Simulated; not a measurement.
## Energy of a hypothetical layered AlP (space group No. 194, sheets stacked P–Al–Al–P) less that of zinc-blende AlP, by level of theory

No measured value is used here.

| level (code) | value (meV/atom) |
|---|---|
| PBE | 199 |
| PBEsol | 216 |
| PBE-D3(BJ) | 239 |

Each level is taken at its own relaxed cell. The program's density-functional and Hartree–Fock values are scalar-relativistic unless marked +SOC, with PAW data made under PBE.

The program is a first-principles code.
